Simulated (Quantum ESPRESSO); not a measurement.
## A self-consistent single point of Al3Ni20B6 (Fm-3m, 29 atoms in the cell) with Quantum ESPRESSO

Method of the run: PBEsol, PSlibrary PAW (PBE) pseudopotentials (plane waves; Quantum ESPRESSO 7.5).

Input as run:

```fortran
&CONTROL
   calculation = 'scf'
   outdir = './work'
   pseudo_dir = './'
   tprnfor = .true.
   tstress = .true.
/
&SYSTEM
   ibrav = 2
   A = 10.37974000
   nat = 29
   ntyp = 3
   ecutwfc = 50
   ecutrho = 350
   occupations = 'smearing'
   smearing = 'gaussian'
   degauss = 0.0073499
   input_dft = 'pbesol'
/
&ELECTRONS
   conv_thr = 1.0d-10
/
ATOMIC_SPECIES
Al    26.9815  Al.pbe-n-kjpaw_psl.1.0.0.UPF
Ni    58.6934  Ni.pbe-n-kjpaw_psl.1.0.0.UPF
B     10.8100  B.pbe-n-kjpaw_psl.1.0.0.UPF
ATOMIC_POSITIONS {crystal}
Al    0.00000000    0.00000000    0.00000000
Al    0.75000000    0.75000000    0.75000000
Al    0.25000000    0.25000000    0.25000000
Ni    0.00000000    0.33836000    0.66164000
Ni    0.00000000    0.66164000    0.33836000
Ni    0.00000000    0.33836000    0.00000000
Ni    0.00000000    0.66164000    0.00000000
Ni    0.33836000    0.00000000    0.00000000
Ni    0.66164000    0.00000000    0.00000000
Ni    0.33836000    0.00000000    0.66164000
Ni    0.66164000    0.00000000    0.33836000
Ni    0.00000000    0.00000000    0.33836000
Ni    0.00000000    0.00000000    0.66164000
Ni    0.66164000    0.33836000    0.00000000
Ni    0.33836000    0.66164000    0.00000000
Ni    0.61755000    0.14735000    0.61755000
Ni    0.38245000    0.85265000    0.38245000
Ni    0.38245000    0.38245000    0.38245000
Ni    0.61755000    0.61755000    0.61755000
Ni    0.14735000    0.61755000    0.61755000
Ni    0.85265000    0.38245000    0.38245000
Ni    0.38245000    0.38245000    0.85265000
Ni    0.61755000    0.61755000    0.14735000
B     0.72607000    0.27393000    0.72607000
B     0.27393000    0.72607000    0.27393000
B     0.72607000    0.27393000    0.27393000
B     0.27393000    0.72607000    0.72607000
B     0.72607000    0.72607000    0.27393000
B     0.27393000    0.27393000    0.72607000
K_POINTS {automatic}
3 3 3  1 1 1
```

Output, abridged:

```
     file Al.pbe-n-kjpaw_psl.1.0.0.UPF: wavefunction(s)  3S 3P renormalized
     file Ni.pbe-n-kjpaw_psl.1.0.0.UPF: wavefunction(s)  4S 3D renormalized
     G-vector sticks info
     --------------------
     sticks:   dense  smooth     PW     G-vecs:    dense   smooth      PW
     Sum        4639    2653    745               208351    90129   13323

     bravais-lattice index     =            2
     lattice parameter (alat)  =      19.6149  a.u.
     unit-cell volume          =    1886.6704 (a.u.)^3
     number of atoms/cell      =           29
     number of atomic types    =            3
     number of electrons       =       227.00
     number of Kohn-Sham states=          137
     kinetic-energy cutoff     =      50.0000  Ry
     charge density cutoff     =     350.0000  Ry
     scf convergence threshold =      1.0E-10
     mixing beta               =       0.7000
     number of iterations used =            8  plain     mixing
     Exchange-correlation= PBESOL
                           (   1   4  10   8   0   0   0)

     crystal axes: (cart. coord. in units of alat)
               a(1) = (  -0.500000   0.000000   0.500000 )
               a(2) = (   0.000000   0.500000   0.500000 )
               a(3) = (  -0.500000   0.500000   0.000000 )

     reciprocal axes: (cart. coord. in units 2 pi/alat)
               b(1) = ( -1.000000 -1.000000  1.000000 )
               b(2) = (  1.000000  1.000000  1.000000 )
               b(3) = ( -1.000000  1.000000 -1.000000 )

     ./Al.pbe-n-kjpaw_psl.1.0.0.UPF
     Pseudo is Projector augmented-wave + core cor, Zval =  3.0
     Shape of augmentation charge: PSQ
     Using radial grid of 1135 points,  6 beta functions with:
     Q(r) pseudized with 0 coefficients

     ./Ni.pbe-n-kjpaw_psl.1.0.0.UPF
     Pseudo is Projector augmented-wave + core cor, Zval = 10.0
     Shape of augmentation charge: PSQ
     Using radial grid of 1195 points,  6 beta functions with:
     Q(r) pseudized with 0 coefficients

     ./B.pbe-n-kjpaw_psl.1.0.0.UPF
     Pseudo is Projector augmented-wave + core cor, Zval =  3.0
     Shape of augmentation charge: PSQ
     Using radial grid of 1059 points,  4 beta functions with:
     Q(r) pseudized with 0 coefficients

     atomic species   valence    mass     pseudopotential
     Al                3.00    26.98150     Al( 1.00)
     Ni               10.00    58.69340     Ni( 1.00)
     B                 3.00    10.81000     B ( 1.00)

     48 Sym. Ops., with inversion, found

   Cartesian axes

     site n.     atom                  positions (alat units)
         1        Al     tau(   1) = (   0.0000000   0.0000000   0.0000000  )
         2        Al     tau(   2) = (  -0.7500000   0.7500000   0.7500000  )
         3        Al     tau(   3) = (  -0.2500000   0.2500000   0.2500000  )
         4        Ni     tau(   4) = (  -0.3308200   0.5000000   0.1691800  )
         5        Ni     tau(   5) = (  -0.1691800   0.5000000   0.3308200  )
         6        Ni     tau(   6) = (   0.0000000   0.1691800   0.1691800  )
   [... 18 lines left out ...]
        25        B      tau(  25) = (  -0.2739300   0.5000000   0.5000000  )
        26        B      tau(  26) = (  -0.5000000   0.2739300   0.5000000  )
        27        B      tau(  27) = (  -0.5000000   0.7260700   0.5000000  )
        28        B      tau(  28) = (  -0.5000000   0.5000000   0.7260700  )
        29        B      tau(  29) = (  -0.5000000   0.5000000   0.2739300  )

     number of k points=     6  Gaussian smearing, width (Ry)=  0.0073
                       cart. coord. in units 2pi/alat
        k(    1) = (  -0.1666667   0.1666667   0.1666667), wk =   0.1481481
        k(    2) = (   0.5000000  -0.5000000   0.8333333), wk =   0.4444444
        k(    3) = (   0.1666667  -0.1666667   0.5000000), wk =   0.4444444
        k(    4) = (  -0.1666667  -1.1666667   0.1666667), wk =   0.4444444
        k(    5) = (  -0.5000000  -0.8333333  -0.1666667), wk =   0.4444444
        k(    6) = (   0.5000000  -0.5000000  -0.5000000), wk =   0.0740741

     Dense  grid:   208351 G-vectors     FFT dimensions: (  90,  90,  90)

     Smooth grid:    90129 G-vectors     FFT dimensions: (  64,  64,  64)

     Initial potential from superposition of free atoms

     starting charge     226.9868, renormalised to     227.0000

     Self-consistent Calculation

     iteration #  1     ecut=    50.00 Ry     beta= 0.70
     Davidson diagonalization with overlap
     ethr =  1.00E-02,  avg # of iterations =  2.0

     Threshold (ethr) on eigenvalues was too large:
     Diagonalizing with lowered threshold

     Davidson diagonalization with overlap
     ethr =  3.71E-04,  avg # of iterations =  4.0

     total energy              =   -3846.56871223 Ry
     estimated scf accuracy    <       0.78660995 Ry

     iteration #  2     ecut=    50.00 Ry     beta= 0.70
     Davidson diagonalization with overlap
     ethr =  3.47E-04,  avg # of iterations =  3.0

     total energy              =   -3846.24034316 Ry
     estimated scf accuracy    <       3.28271067 Ry

     iteration #  3     ecut=    50.00 Ry     beta= 0.70
     Davidson diagonalization with overlap
     ethr =  3.47E-04,  avg # of iterations =  3.0

     total energy              =   -3846.04868110 Ry
     estimated scf accuracy    <      15.60621490 Ry

   [... 10 blocks of this kind left out ...]

     iteration # 14     ecut=    50.00 Ry     beta= 0.70
     Davidson diagonalization with overlap
     ethr =  1.10E-12,  avg # of iterations =  2.0

     total energy              =   -3846.95109390 Ry
     estimated scf accuracy    <          1.8E-10 Ry

     iteration # 15     ecut=    50.00 Ry     beta= 0.70
     Davidson diagonalization with overlap
     ethr =  1.00E-13,  avg # of iterations =  3.7

     End of self-consistent calculation

          k =-0.1667 0.1667 0.1667 ( 11272 PWs)   bands (ev):

     2.0904   4.1613   4.5130   4.5130   5.2956   5.2956   5.9694   6.4366
     6.6590   6.7378   6.7378   7.1624   7.1624   7.3618   7.4498   8.7683
     8.7683   8.9455   9.0649   9.0649   9.1431   9.2633   9.2633   9.2871
   [... 15 lines left out ...]

          k = 0.5000-0.5000 0.8333 ( 11274 PWs)   bands (ev):

     2.6333   3.3605   4.1596   4.6094   4.8902   4.9625   6.2071   6.4304
     6.6573   7.2289   7.3236   7.4334   7.6979   7.7255   8.1333   8.3232
     8.4047   8.6973   8.8111   8.9509   8.9714   9.1122   9.3921   9.4102
   [... 15 lines left out ...]

   [... 4 blocks of this kind left out ...]

     the Fermi energy is    13.7048 ev

!    total energy              =   -3846.95109390 Ry
     estimated scf accuracy    <          3.1E-12 Ry
     smearing contrib. (-TS)   =      -0.00424189 Ry
     internal energy E=F+TS    =   -3846.94685202 Ry

     The total energy is F=E-TS. E is the sum of the following terms:
     one-electron contribution =    -299.24217214 Ry
     hartree contribution      =     472.55327243 Ry
     xc contribution           =    -853.11980510 Ry
     ewald contribution        =   -1377.39097052 Ry
     one-center paw contrib.   =   -1789.74717668 Ry

     convergence has been achieved in  15 iterations

     Forces acting on atoms (cartesian axes, Ry/au):

     atom    1 type  1   force =     0.00000000    0.00000000    0.00000000
     atom    2 type  1   force =    -0.00000000    0.00000000    0.00000000
     atom    3 type  1   force =     0.00000000   -0.00000000   -0.00000000
     atom    4 type  2   force =     0.00069034   -0.00000000    0.00069034
     atom    5 type  2   force =    -0.00069034    0.00000000   -0.00069034
     atom    6 type  2   force =    -0.00000000    0.00069034    0.00069034
   [... 18 lines left out ...]
     atom   25 type  3   force =     0.00078301   -0.00000000    0.00000000
     atom   26 type  3   force =     0.00000000   -0.00078301    0.00000000
     atom   27 type  3   force =     0.00000000    0.00078301    0.00000000
     atom   28 type  3   force =     0.00000000    0.00000000    0.00078301
     atom   29 type  3   force =     0.00000000    0.00000000   -0.00078301

     Total force =     0.003913     Total SCF correction =     0.000005

          total   stress  (Ry/bohr**3)                   (kbar)     P=      -11.50
  -0.00007817   0.00000000   0.00000000          -11.50        0.00        0.00
   0.00000000  -0.00007817  -0.00000000            0.00      -11.50       -0.00
   0.00000000   0.00000000  -0.00007817            0.00        0.00      -11.50

   JOB DONE.
```

The run converged in 15 iterations.

The starting cell comes from a database of computed structures (which also holds hypothetical and non-ambient phases and stackings), without a prior relaxation at this level. Spin polarisation is off.

Cost on one core of a shared machine: roughly 10 min.
